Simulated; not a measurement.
ZnS under load (space group I-4m2), PBE with spin-orbit coupling, rigid bands run with an electronic-structure code. Condition of this run: biaxial stress in (001) of -4 GPa (compression positive) (the target of the relaxation). Band gap 1.84 eV, N_c = 1.89e18 cm⁻³ and N_v = 1.08e19 cm⁻³ at 300 K, conductivity masses along z (a = (0.00, 2.81, 2.51) Å; b = (2.81, 0.00, 2.51) Å; c = (2.81, 2.81, 0.00) Å) of 0.179 mₑ (electrons) and 0.341 mₑ (holes). Take k_BT = 0.02585 eV.

**Question.** What thermal injection velocity √(2k_BT/πm) limits a ballistic channel along the direction named?

**Answer.** 1.27e7 cm/s for electrons and 9.21e6 cm/s for holes, a ratio of √(m_h/m_e) = 1.38, for dilute carriers.

**Question.** A film of it is 3 nm thick, with its normal along the direction named. Estimate the confinement energies in an infinite well.

**Answer.** ħ²π²/(2m t²) = 0.376 eV·nm²/(m/mₑ × t²) gives 233 meV for electrons and 123 meV for holes, so the gap would widen to about 2.20 eV. Finite barriers and nonparabolic bands lower this, and with several valleys or bands the heaviest mass along the normal sets the lowest level, not this average.

**Question.** Find the intrinsic carrier density and the intrinsic Fermi level.

**Answer.** n_i = √(N_c N_v) exp(−E_g/2k_BT) = 4.52e18 × exp(−35.59) = 1.6e3 cm⁻³. The level lies (k_BT/2) ln(N_v/N_c) = 23 meV from mid-gap (positive towards the conduction band). Each 0.1 eV added to the gap lowers n_i by a factor of 6.9.

Rigid bands with the computed gap; masses take one relaxation time for all states. Geometry: cell and atoms relaxed with PBEsol.
